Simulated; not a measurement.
# Stackings of Hf-slab on GaN-ML

Shifts are of the upper layer in fractions of its own cell; each row is held in its registry by symmetry or ends near it. The vacuum step is the top level less the bottom one. Sheets (the planes next to the gap being Ga/N below and Hf above; GaN-ML a predicted or substrate-bound sheet, here free; layers strained to one cell).

Method: PBE+D3(BJ) (plane waves to 420 eV, PAW). Scalar-relativistic, without spin–orbit coupling. A dipole correction is on.

```json
[
 {"registry and contact": "antiparallel, no shift, started at 3.1 Å; facing Hf atop N", "space group": "P3m1", "spacing (Å)": "2.27", "energy over the lowest (meV/Å²)": "4.2", "vacuum step (eV)": "+0.02"},
 {"registry and contact": "antiparallel, shifted by (1/3,2/3), started at 3.1 Å; facing atoms over hollows or bridges", "space group": "P3m1", "spacing (Å)": "2.43", "energy over the lowest (meV/Å²)": "61.7", "vacuum step (eV)": "-0.13"},
 {"registry and contact": "antiparallel, shifted by (2/3,1/3), started at 3.1 Å; facing Hf atop Ga", "space group": "P3m1", "spacing (Å)": "3.56", "energy over the lowest (meV/Å²)": "106.3", "vacuum step (eV)": "+0.32"},
 {"registry and contact": "parallel, no shift, started at 3.1 Å; facing Hf atop Ga", "space group": "P3m1", "spacing (Å)": "3.46", "energy over the lowest (meV/Å²)": "104.1", "vacuum step (eV)": "+0.39"},
 {"registry and contact": "parallel, shifted by (1/3,2/3), started at 3.1 Å; facing Hf atop N", "space group": "P3m1", "spacing (Å)": "2.25", "energy over the lowest (meV/Å²)": "0.0", "vacuum step (eV)": "+0.16"},
 {"registry and contact": "parallel, shifted by (2/3,1/3), started at 3.1 Å; facing atoms over hollows or bridges", "space group": "P3m1", "spacing (Å)": "2.48", "energy over the lowest (meV/Å²)": "[?]", "vacuum step (eV)": "-0.26"}
]
```

Task: Fill in the missing entries.

Result: 
- parallel, shifted by (2/3,1/3), started at 3.1 Å; facing atoms over hollows or bridges, energy over the lowest (meV/Å²): 78.1
